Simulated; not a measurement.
A structure of fluorite-type CoSi2 (0 0 1) on monoclinic HfO2 (1 0 0) (film strained to the substrate, started from cuts of the bulks and a machine-learned relaxation) off equilibrium:

```yaml
crystal:
  lattice:
    - [5.35245, 0.00000, 0.00661]
    - [0.00000, 5.21201, 0.00290]
    - [-2.64200, 0.44980, 27.78379]
  atoms:
    - { symbol: Hf, position: [0.45440, 0.55545, 0.07051] }
    - { symbol: Hf, position: [0.01388, 0.43855, 0.15378] }
    - { symbol: Hf, position: [0.51171, 0.03272, 0.15339] }
    - { symbol: Hf, position: [0.94793, 0.92948, 0.07175] }
    - { symbol: O, position: [0.62307, 0.82824, 0.03826] }
    - { symbol: O, position: [0.85261, 0.15836, 0.19228] }
    - { symbol: O, position: [0.35384, 0.30722, 0.19239] }
    - { symbol: O, position: [0.11940, 0.66007, 0.03771] }
    - { symbol: O, position: [0.70824, 0.25714, 0.10341] }
    - { symbol: O, position: [0.76675, 0.73834, 0.12608] }
    - { symbol: O, position: [0.26628, 0.73642, 0.12474] }
    - { symbol: O, position: [0.20682, 0.22366, 0.10331] }
    - { symbol: Hf, position: [0.38392, 0.52130, 0.25392] }
    - { symbol: Hf, position: [0.93816, 0.42703, 0.33545] }
    - { symbol: Hf, position: [0.43828, 0.01140, 0.33543] }
    - { symbol: Hf, position: [0.88334, 0.93367, 0.25380] }
    - { symbol: O, position: [0.54241, 0.81112, 0.21737] }
    - { symbol: O, position: [0.77741, 0.14227, 0.37562] }
    - { symbol: O, position: [0.27738, 0.28783, 0.37552] }
    - { symbol: O, position: [0.04354, 0.65094, 0.21744] }
    - { symbol: O, position: [0.64435, 0.23417, 0.28703] }
    - { symbol: O, position: [0.68236, 0.71924, 0.30626] }
    - { symbol: O, position: [0.18213, 0.72535, 0.30639] }
    - { symbol: O, position: [0.14445, 0.21424, 0.28688] }
    - { symbol: Hf, position: [0.30647, 0.50079, 0.43586] }
    - { symbol: Hf, position: [0.85660, 0.40155, 0.51912] }
    - { symbol: Hf, position: [0.35724, 0.99333, 0.51691] }
    - { symbol: Hf, position: [0.80635, 0.91641, 0.43579] }
    - { symbol: O, position: [0.46523, 0.79189, 0.40003] }
    - { symbol: O, position: [0.65178, 0.15443, 0.55833] }
    - { symbol: O, position: [0.14221, 0.19955, 0.55873] }
    - { symbol: O, position: [0.96600, 0.63363, 0.39999] }
    - { symbol: O, position: [0.56870, 0.21526, 0.46795] }
    - { symbol: O, position: [0.60478, 0.70381, 0.48883] }
    - { symbol: O, position: [0.10487, 0.69761, 0.48935] }
    - { symbol: O, position: [0.06826, 0.19439, 0.46803] }
    - { symbol: Co, position: [0.97594, 0.85137, 0.77201] }
    - { symbol: Co, position: [0.47739, 0.35438, 0.77183] }
    - { symbol: Co, position: [0.42925, 0.85969, 0.67350] }
    - { symbol: Co, position: [0.93629, 0.35421, 0.66983] }
    - { symbol: Co, position: [0.06728, 0.84648, 0.97024] }
    - { symbol: Co, position: [0.56589, 0.34234, 0.96968] }
    - { symbol: Co, position: [0.52047, 0.84586, 0.87010] }
    - { symbol: Co, position: [0.02044, 0.34594, 0.86997] }
    - { symbol: Si, position: [0.20543, 0.10648, 0.72609] }
    - { symbol: Si, position: [0.70544, 0.60355, 0.72336] }
    - { symbol: Si, position: [0.70726, 0.10930, 0.72539] }
    - { symbol: Si, position: [0.20436, 0.60477, 0.72416] }
    - { symbol: Si, position: [0.65151, 0.12807, 0.62497] }
    - { symbol: Si, position: [0.13533, 0.66198, 0.62519] }
    - { symbol: Si, position: [0.19686, 0.15149, 0.62533] }
    - { symbol: Si, position: [0.68722, 0.65313, 0.62666] }
    - { symbol: Si, position: [0.29590, 0.09292, 0.92313] }
    - { symbol: Si, position: [0.79493, 0.59156, 0.92320] }
    - { symbol: Si, position: [0.79376, 0.09346, 0.92329] }
    - { symbol: Si, position: [0.29409, 0.59250, 0.92303] }
    - { symbol: Si, position: [0.75023, 0.09756, 0.82302] }
    - { symbol: Si, position: [0.25096, 0.59767, 0.82299] }
    - { symbol: Si, position: [0.24969, 0.10006, 0.82298] }
    - { symbol: Si, position: [0.74922, 0.60082, 0.82314] }
```

Computed with PBE (plane waves to 420 eV, PAW). Scalar-relativistic, without spin–orbit coupling; the runs are not spin-polarised. Its k-point mesh 5×5×1, Fermi–Dirac width 0.05 eV.

Problem. What forces act on the atoms (eV/Å, in the order given), and what is the pressure?

Solution. 
```tsv
atom	Fx	Fy	Fz
Hf1	0.164	-0.629	0.478
Hf2	-0.173	0.026	-0.894
Hf3	-0.241	-0.032	-0.848
Hf4	0.454	0.812	0.693
O5	-0.357	-0.005	-0.453
O6	-0.010	-0.205	0.486
O7	-0.005	0.171	0.463
O8	-0.339	0.519	-0.945
O9	0.061	-0.009	-0.077
O10	-0.014	-0.101	0.019
O11	-0.067	0.069	0.083
O12	0.033	-0.089	0.005
Hf13	0.194	-0.031	-0.074
Hf14	-0.164	-0.033	0.213
Hf15	-0.187	0.023	0.228
Hf16	0.212	0.022	-0.086
O17	-0.025	-0.068	0.200
O18	-0.001	0.021	-0.256
O19	-0.011	-0.032	-0.262
O20	-0.014	0.049	0.211
O21	-0.012	0.054	-0.078
O22	-0.015	-0.081	-0.107
O23	-0.006	0.061	-0.108
O24	-0.025	-0.066	-0.074
Hf25	0.160	0.184	0.453
Hf26	-0.052	0.804	-0.116
Hf27	-0.166	-0.697	-0.807
Hf28	0.174	-0.258	0.449
O29	-0.005	0.133	-0.347
O30	-0.378	-0.259	1.040
O31	0.223	-0.625	1.038
O32	0.012	-0.126	-0.355
O33	-0.091	-0.061	0.424
O34	0.022	-0.238	0.089
O35	-0.029	0.048	0.066
O36	0.097	0.094	0.313
Co37	0.013	-0.110	0.361
Co38	0.064	0.128	0.604
Co39	0.196	0.994	0.216
Co40	0.049	0.270	0.436
Co41	0.114	-0.589	0.295
Co42	-0.020	-0.202	-0.335
Co43	-0.004	0.041	1.187
Co44	0.060	0.056	0.901
Si45	-0.105	-0.014	-0.516
Si46	0.014	0.048	-0.128
Si47	0.124	-0.034	-0.408
Si48	0.012	0.109	-0.233
Si49	0.697	0.608	0.020
Si50	0.439	-0.603	-0.528
Si51	-0.662	0.634	-0.053
Si52	-0.644	-0.892	-0.635
Si53	-0.373	0.068	-0.139
Si54	0.310	0.100	-0.411
Si55	0.494	-0.051	-0.024
Si56	-0.132	-0.072	-0.190
Si57	0.065	0.062	-0.383
Si58	-0.031	0.017	-0.371
Si59	-0.095	0.032	-0.375
Si60	-0.001	-0.046	-0.358
```

Pressure: -0.07 GPa.
